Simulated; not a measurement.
Unnamed-code run on CrB4 (Imm2, 5 atoms in the cell): self-consistent single point.

Method of the run: PBEsol, default PAW files made with PBE (plane waves; the unnamed code).

```xyz
5
Lattice="-1.4206 2.3592 2.7217 1.4206 -2.3592 2.7217 1.4206 2.3592 -2.7217" Properties=species:S:1:pos:R:3 pbc="T T T"
Cr     0.0000     0.0000     0.0500
B      0.0000     0.9242     1.8624
B      1.4206     1.4350     0.8594
B      1.4206     1.4350    -0.8594
B      0.0000     0.9242     3.5811
```

Reference input (self-consistent single point, DFT, PBEsol, plane waves, default PAW files made with PBE): basis.ecutwfc = 30.9 Ry; kpoints.mp_grid.grid = 10 10 10; hamiltonian.xc = pbesol; hamiltonian.pseudopotentials = {kind: paw} (the program's default PAW files); scf.occupations.method = gaussian; scf.occupations.width = 0.0073 Ry. This run's input differs from it in these lines:

Unnamed-code input:
```diff
@@ -14,3 +14,3 @@
 kpoints:
-  mp_grid: { grid: [10, 10, 10] }
+  mp_grid: { grid: [8, 8, 8] }
 hamiltonian:
@@ -19,3 +19,3 @@
 scf:
-  occupations: { method: gaussian, width: 0.0073 Ry }
+  occupations: { method: gaussian, width: 0.022 Ry }
 output:
```

Output, abridged:

```
SCF iter   1: F=—  HF=-3961.599742 eV  |F-HF|=—  |Δ(HF+E_count)|=         —  Δρ=1.58e-2  dr2=1.22e-1  ethr=1.77e-3  ⟨swp⟩=5.3  Hψ=7769  notcnv=0
all-band conjugate gradients solve this SCF's bands
preconditioner: auto → Kerker (q_TF=auto, 2.578 Å⁻¹)
SCF iter   2: F=—  HF=-3961.586345 eV  |F-HF|=—  |Δ(HF+E_count)|=   1.34e-2  Δρ=8.57e-3  dr2=3.95e-2  ethr=4.69e-4  ⟨swp⟩=1.0  Hψ=2470  notcnv=0
SCF iter   3: F=—  HF=-3961.579768 eV  |F-HF|=—  |Δ(HF+E_count)|=   6.58e-3  Δρ=1.10e-3  dr2=6.70e-4  ethr=1.52e-4  ⟨swp⟩=1.1  Hψ=1743  notcnv=0
SCF iter   4: F=—  HF=-3961.579705 eV  |F-HF|=—  |Δ(HF+E_count)|=   6.32e-5  Δρ=3.39e-4  dr2=4.19e-5  ethr=2.58e-6  ⟨swp⟩=2.3  Hψ=2386  notcnv=0
SCF iter   5: F=—  HF=-3961.579706 eV  |F-HF|=—  |Δ(HF+E_count)|=   1.16e-6  Δρ=1.03e-4  dr2=4.11e-6  ethr=1.61e-7  ⟨swp⟩=2.1  Hψ=2165  notcnv=0
SCF iter   6: F=—  HF=-3961.579706 eV  |F-HF|=—  |Δ(HF+E_count)|=   1.54e-9  Δρ=2.58e-5  dr2=3.77e-7  ethr=1.58e-8  ⟨swp⟩=2.8  Hψ=2725  notcnv=0
SCF iter   7: F=-3961.579706 eV  HF=-3961.579706 eV  |F-HF|=1.70e-8  |Δ(HF+E_count)|=   3.15e-8  Δρ=6.30e-6  dr2=2.87e-8  ethr=3.85e-10  ⟨swp⟩=5.8  Hψ=6956  notcnv=0
SCF 1 converged in 7 iterations: F = -3961.579706 eV  dr2 = 2.87e-8
Free energy (F): -3961.579706 eV
Internal energy: -3961.553084 eV  (E = F + TS)
E sigma→0 (E₀):  -3961.566395 eV
Entropy (-TS):   -0.026622 eV (-5.324 meV/atom)
Fermi energy:    13.939738 eV
--- Forces (eV/Å), atoms counted from 1 ---
  atom   1  Cr     0.00000000    -0.00000000    -1.26400505
  atom   2  B      0.00000000     0.17132178     0.30104141
  atom   3  B     -0.00000000     0.10031698     0.33097330
  atom   4  B      0.00000000    -0.17132178     0.30104141
  atom   5  B     -0.00000000    -0.10031698     0.33097330
--- Stress (GPa, compression-positive) ---
       -1.804122       0.000000       0.000000
        0.000000      -1.185629      -0.000000
        0.000000      -0.000000       3.690918
  P = ⅓ Tr σ = 0.2337 GPa (2.337 kbar)
  The stress holds the Pulay correction. Without it, at fixed plane waves, as pw.x and ABINIT print it: P = -0.0396 GPa
```

The run converged in 7 iterations. Against the reference run the free energy goes down by 2.0 meV/atom, the pressure goes up from 0.14 to 0.23 GPa, the xx stress (positive for compression) goes from -2.20 to -1.80 GPa and the largest force moves little (1.255 to 1.264 eV/Å).

The starting cell comes from a database of computed structures (which also holds hypothetical and non-ambient phases and stackings), without a prior relaxation at this level. Its lattice was rescaled by up to half a per cent. One atom was moved a little off its site on purpose. Spin polarisation is off. Forces in this geometry exceed 1 eV/Å. The unnamed code's pressure includes its estimate of the finite-basis (Pulay) stress.
